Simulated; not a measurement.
Start of a relaxation of Cu2ZnGeS4 (kesterite start, 32-atom cell) (held in this type by symmetry, stable or not):

```xyz
32
Lattice="10.7200 0.0000 0.0000 0.0000 5.3600 0.0000 0.0000 0.0000 10.6500" Properties=species:S:1:pos:R:3 pbc="T T T"
Cu     0.0000     0.0000     0.0000
Cu     5.3600     0.0000     0.0000
Cu     2.6800     2.6800     5.3250
Cu     8.0400     2.6800     5.3250
Cu     0.0000     2.6800     2.6625
Cu     5.3600     2.6800     2.6625
Cu     2.6800     0.0000     7.9875
Cu     8.0400     0.0000     7.9875
Zn     2.6800     0.0000     2.6625
Zn     8.0400     0.0000     2.6625
Zn     5.3600     2.6800     7.9875
Zn     0.0000     2.6800     7.9875
Ge     0.0000     0.0000     5.3250
Ge     5.3600     0.0000     5.3250
Ge     2.6800     2.6800     0.0000
Ge     8.0400     2.6800     0.0000
S      1.3025     4.0522     1.3632
S      6.6625     4.0522     1.3632
S      3.9825     1.3722     6.6882
S      9.3425     1.3722     6.6882
S      1.3722     1.3775     3.9618
S      6.7322     1.3775     3.9618
S      4.0522     4.0575     9.2868
S      9.4122     4.0575     9.2868
S      1.3775     3.9878     6.6882
S      6.7375     3.9878     6.6882
S      4.0575     1.3078     1.3632
S      9.4175     1.3078     1.3632
S      1.3078     1.3025     9.2868
S      6.6678     1.3025     9.2868
S      3.9878     3.9825     3.9618
S      9.3478     3.9825     3.9618
```

Calculation: PBE (plane waves to 420 eV, PAW). Scalar-relativistic, without spin–orbit coupling. Its k-point mesh 2×4×2, Fermi–Dirac width 0.01 eV.

Held fixed: nothing of the cell; free forces relaxed under 0.03 eV/Å.

Problem. What does it relax into, and how much energy is released?

Solution. The energy falls by 0.664 eV, and the end has space group I-4, which the start had and the run cannot lower.

```xyz
32
Lattice="10.7147 0.0000 0.0000 0.0000 5.3574 0.0000 0.0000 0.0000 10.6416" Properties=species:S:1:pos:R:3 pbc="T T T"
Cu     0.0000     0.0000     0.0000
Cu     5.3574     0.0000     0.0000
Cu     2.6787     2.6787     5.3208
Cu     8.0360     2.6787     5.3208
Cu     0.0000     2.6787     2.6604
Cu     5.3574     2.6787     2.6604
Cu     2.6787     0.0000     7.9812
Cu     8.0360     0.0000     7.9812
Zn     2.6787     0.0000     2.6604
Zn     8.0360     0.0000     2.6604
Zn     5.3574     2.6787     7.9812
Zn     0.0000     2.6787     7.9812
Ge     0.0000     0.0000     5.3208
Ge     5.3574     0.0000     5.3208
Ge     2.6787     2.6787     0.0000
Ge     8.0360     2.6787     0.0000
S      1.3297     3.9808     1.3101
S      6.6871     3.9808     1.3101
S      4.0084     1.3021     6.6309
S      9.3658     1.3021     6.6309
S      1.3021     1.3489     4.0107
S      6.6594     1.3489     4.0107
S      3.9808     4.0276     9.3315
S      9.3381     4.0276     9.3315
S      1.3489     4.0553     6.6309
S      6.7063     4.0553     6.6309
S      4.0276     1.3766     1.3101
S      9.3850     1.3766     1.3101
S      1.3766     1.3297     9.3315
S      6.7339     1.3297     9.3315
S      4.0553     4.0084     4.0107
S      9.4126     4.0084     4.0107
```
